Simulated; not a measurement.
Start of a relaxation of (Zn,Cd)O alloy cell Cd3ZnO4 (wurtzite start), prepared with a machine-learned potential:

```
CELL_PARAMETERS angstrom
      7.16282     0.00145     0.00003
     -3.58015     6.20383    -0.00008
      0.00004    -0.00013    11.40832
ATOMIC_POSITIONS crystal
  Cd 0.16781 0.33615 0.00099
  Cd 0.16742 0.33771 0.49430
  Cd 0.16515 0.83017 0.00623
  Cd 0.16186 0.82764 0.48859
  Zn 0.66694 0.33730 0.00468
  Cd 0.67062 0.33873 0.49396
  Zn 0.66263 0.82821 0.00966
  Cd 0.66717 0.83050 0.48875
  Cd 0.33698 0.16747 0.24186
  Cd 0.33515 0.16625 0.75338
  Zn 0.33513 0.66630 0.24403
  Cd 0.33713 0.66996 0.75274
  Cd 0.82917 0.16381 0.23705
  Cd 0.82820 0.16286 0.76030
  Zn 0.83032 0.66375 0.23853
  Cd 0.83116 0.66710 0.75918
  O  0.17914 0.35779 0.19457
  O  0.16408 0.33246 0.69311
  O  0.15576 0.80973 0.20027
  O  0.16365 0.83161 0.68794
  O  0.67873 0.35732 0.17862
  O  0.67033 0.33567 0.69013
  O  0.65469 0.80965 0.18572
  O  0.66977 0.83440 0.68546
  O  0.33387 0.16746 0.43689
  O  0.35782 0.17696 0.95092
  O  0.33509 0.66779 0.41980
  O  0.35972 0.68190 0.94806
  O  0.83353 0.16765 0.43236
  O  0.80918 0.15288 0.95967
  O  0.83149 0.66525 0.41480
  O  0.81031 0.65758 0.95543
```

All values below come from PBE (plane waves to 420 eV, PAW). Spin–orbit coupling is left out. Its k-point mesh 4×4×2, Fermi–Dirac width 0.01 eV.

Held fixed: nothing of the cell; free forces relaxed under 0.03 eV/Å.

Q: What does it relax into, and how much energy is released?

A: The energy falls by 0.040 eV, and the end has space group P1.

```
CELL_PARAMETERS angstrom
      7.11305     0.01547     0.00028
     -3.54313     6.16989    -0.00043
      0.00045    -0.00054    11.40002
ATOMIC_POSITIONS crystal
  Cd 0.16979 0.33770 0.99893
  Cd 0.16613 0.33805 0.49718
  Cd 0.16554 0.83026 0.00612
  Cd 0.16043 0.82700 0.48862
  Zn 0.66633 0.33719 0.00432
  Cd 0.67241 0.33991 0.49620
  Zn 0.66181 0.82639 0.00964
  Cd 0.66794 0.83195 0.48934
  Cd 0.33769 0.16872 0.24407
  Cd 0.33491 0.16431 0.75183
  Zn 0.33473 0.66557 0.24535
  Cd 0.33784 0.67119 0.75102
  Cd 0.83036 0.16414 0.23605
  Cd 0.82683 0.16072 0.76259
  Zn 0.82997 0.66334 0.23972
  Cd 0.83063 0.66732 0.75944
  O  0.17997 0.35791 0.19269
  O  0.16120 0.33163 0.69387
  O  0.15654 0.81205 0.20106
  O  0.16069 0.82986 0.68567
  O  0.67793 0.35770 0.17897
  O  0.67103 0.33583 0.69034
  O  0.65393 0.80982 0.18644
  O  0.67030 0.83551 0.68395
  O  0.33487 0.16826 0.43800
  O  0.35762 0.17570 0.94891
  O  0.33530 0.66670 0.42056
  O  0.36035 0.68264 0.94573
  O  0.83421 0.16810 0.43027
  O  0.80981 0.15237 0.96103
  O  0.83029 0.66411 0.41497
  O  0.81261 0.65802 0.95511
```
